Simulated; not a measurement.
The parent structure is CsPbCl₃ in the cubic perovskite structure (space group Pm-3m, No. 221; a = 5.736 Å). Axes: x, y, z lie along the cube axes.

Level of theory: PBE, PAW, 420 eV (scalar-relativistic without spin-orbit coupling), earlier PAW set.

Base values:

The band gap is 2.22 eV. The hole mass is 0.22 mₑ (at R).

It is then changed as follows: uniaxial strain ε_yy = −0.94 %, all other strain components held at zero, atoms relaxed at fixed cell.

Q: How does this affect the band gap?

A: The band gap drops by 0.06 eV to 2.16 eV.

Q: What happens to the stress?

A: The stress (xx, yy, zz, yz, xz, xy; compression positive) is (0.08, 0.49, 0.08, 0.00, 0.00, 0.00) GPa.

Q: How does this affect the energy relative to the base?

A: The energy rises by 0.5 meV/atom.

Q: How does this affect the hole mass?

A: The hole mass goes from 0.22 mₑ (at R) to 0.21 mₑ along y, 0.22 mₑ across (at R).

With Pb present, leaving out spin-orbit coupling can change the band edges. Masses are band curvatures over ±0.01 Å⁻¹ around the edge. Whether these cells are dynamically stable was not tested. Many cubic perovskites are stable only at high temperature; tilts and polar distortions were not tested. This is not the structure that CsPbCl3 has at room temperature and ambient pressure.
